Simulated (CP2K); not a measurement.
A self-consistent single point of BiIO (P1, 6 atoms in the cell) with CP2K.

Computed with CP2K with PBEsol, GPW, DZVP-MOLOPT-SR-GTH basis, GTH-PBE potentials (GTH_POTENTIALS).

The change in words: atoms moved at random. Reference geometry:
```
CELL_PARAMETERS angstrom
      4.07789     0.00000     0.00000
      0.00000     4.07789     0.00000
      0.00000     0.00000     9.78155
ATOMIC_POSITIONS crystal
  Bi 0.00000 0.50000 0.87329
  Bi 0.50000 0.00000 0.12671
  I  0.50000 0.00000 0.68049
  I  0.00000 0.50000 0.31951
  O  0.00000 0.00000 0.00000
  O  0.50000 0.50000 0.00000
```

Reference input (self-consistent single point, DFT PBEsol, GPW, DZVP-MOLOPT-SR-GTH basis, GTH-PBE potentials (GTH_POTENTIALS)): CUTOFF = 450 Ry; REL_CUTOFF = 40 Ry; KPOINTS/SCHEME = MONKHORST-PACK 5 5 3; XC_FUNCTIONAL = PBE:PBESOL; Bi/BASIS_SET = DZVP-MOLOPT-SR-GTH; Bi/POTENTIAL = GTH-PBE-q5; I/BASIS_SET = DZVP-MOLOPT-SR-GTH; I/POTENTIAL = GTH-PBE-q7; O/BASIS_SET = DZVP-MOLOPT-SR-GTH; O/POTENTIAL = GTH-PBE-q6; METHOD = GPW; EPS_DEFAULT = 1e-11. This run's input differs from it in these lines:

```diff
@@ -66,8 +66,8 @@
     &COORD
-      Bi       0.00000000     2.03894350     8.54212893
-      Bi       2.03894350     0.00000000     1.23942007
-      I        2.03894350     0.00000000     6.65624628
-      I        0.00000000     2.03894350     3.12530272
-      O        0.00000000     0.00000000     0.00000000
-      O        2.03894350     2.03894350     0.00000000
+      Bi       0.00587216     1.99466988     8.54415371
+      Bi       2.03822171     0.04825364     1.25455213
+      I        2.05305707     0.01567132     6.57977413
+      I       -0.01886023     2.04489314     3.24226070
+      O        0.00896320    -0.00134570    -0.04119010
+      O        2.02958067     2.01469231    -0.01646235
     &END COORD
```

Output, abridged:

```
 SCF WAVEFUNCTION OPTIMIZATION

  Step     Update method      Time    Convergence         Total energy    Change
     1 NoMix/Diag. 0.20E+00      -     0.74157683       -65.9303086895 -6.59E+01
     2 Broy./Diag. 0.20E+00      -     0.24236038       -62.4063685399  3.52E+00
     3 Broy./Diag. 0.20E+00      -     0.13922585       -65.3055657181 -2.90E+00
     4 Broy./Diag. 0.20E+00      -     0.07270766       -66.2684882479 -9.63E-01
     5 Broy./Diag. 0.20E+00      -     0.03912335       -65.7239948483  5.44E-01
     6 Broy./Diag. 0.20E+00      -     0.01122796       -65.9647149297 -2.41E-01
   [... 8 lines left out ...]
    15 Broy./Diag. 0.20E+00      -     0.00000423       -65.9413226274  2.32E-06
    16 Broy./Diag. 0.20E+00      -     0.00000050       -65.9413250781 -2.45E-06
    17 Broy./Diag. 0.20E+00      -     0.00000058       -65.9413273194 -2.24E-06
    18 Broy./Diag. 0.20E+00      -     0.00000004       -65.9413271525  1.67E-07
  *** SCF run converged in    18 steps ***

  Overlap energy of the core charge distribution:               0.00000000033617
  Self energy of the core charge distribution:               -155.73262187329240
  Core Hamiltonian energy:                                     37.56610429385809
  Hartree energy:                                              66.21790332913584
  Exchange-correlation energy:                                -13.99271290258062

  Total energy:                                               -65.94132715254293

 ENERGY| Total FORCE_EVAL ( QS ) energy [hartree]            -65.941327287137625

 FORCES| Atomic forces [hartree/bohr]
 FORCES|   Atom     x               y               z               |f|
 FORCES|      1 -5.84971875E-04  2.38729496E-03 -1.04217942E-02   1.07077151E-02
   [... lines left out ...]

 STRESS| Analytical stress tensor [bar]
 STRESS|                        x                   y                   z
 STRESS|      x       -2.41680870725E+04   1.48176687067E+02   1.73488324819E+03
 STRESS|      y        1.48176687067E+02  -2.07019772549E+04  -5.61260511043E+03
 STRESS|      z        1.73488324819E+03  -5.61260511043E+03  -2.51593529316E+04
 STRESS| 1/3 Trace                                            -2.33431390863E+04
```

The run converged in 18 iterations. Against the reference run the free energy rises by 13.8 meV/atom, the pressure goes from -1.57 to -2.33 GPa, the largest force goes from 0.146 to 0.551 eV/Å and the gap on the mesh goes from 1.233 to 1.115 eV.

The starting cell comes from a database of computed structures (which also holds hypothetical and non-ambient phases and stackings), without a prior relaxation at this level. Its lattice was rescaled by a random factor within 2.5 % of one. For this run, on top of that: atoms moved at random. Spin-orbit coupling is off. Values carry the incompleteness of an atom-centred basis. The potentials were made for another functional than the one used.

Cost on one core of a shared machine: roughly 30 s.
